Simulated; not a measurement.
Consider PbS (space group Cmcm, No. 63; a = 4.1294 Å, b = 11.7351 Å, c = 4.2592 Å; a cell from a computed database, its experimental status unchecked). Axes: x, y, z lie along a, b, c of the conventional cell.

All numbers come from plane-wave PAW DFT at the r2SCAN+rVV10 level (unnamed code 500 eV), no spin-orbit coupling.

Before the change:

The width of the top valence band is 2.19 eV. The gap character is indirect, k = (0.444, -0.444, 3/8) in the run's primitive reciprocal basis → a point near Y on the line Y–C₀, and the band gap is 1.34 eV.

The change: tensile biaxial strain of 3.90 % in the plane normal to [001], as in epitaxy on a mismatched substrate; the out-of-plane cell vector and the atoms relax.

Problem. What does the calculation give for the width of the top valence band after the change?

Solution. The width of the top valence band decreases by 0.18 eV to 2.01 eV.

Problem. What does the calculation give for the gap character after the change?

Solution. The gap character changes from indirect, k = (0.444, -0.444, 3/8) in the run's primitive reciprocal basis → a point near Y on the line Y–C₀, to indirect, Σ₀ → Y.

Problem. Estimate the effect on the ratio −ε⊥/ε∥.

Solution. The ratio −ε⊥/ε∥ is 0.68.

Problem. How does this affect the band gap?

Solution. The band gap decreases by 0.05 eV, from 1.34 eV to 1.29 eV.

Spin-orbit coupling, missing from the scalar runs, can matter with Pb. Stability against distortions was not tested. This is not the structure that PbS has at room temperature and ambient pressure.
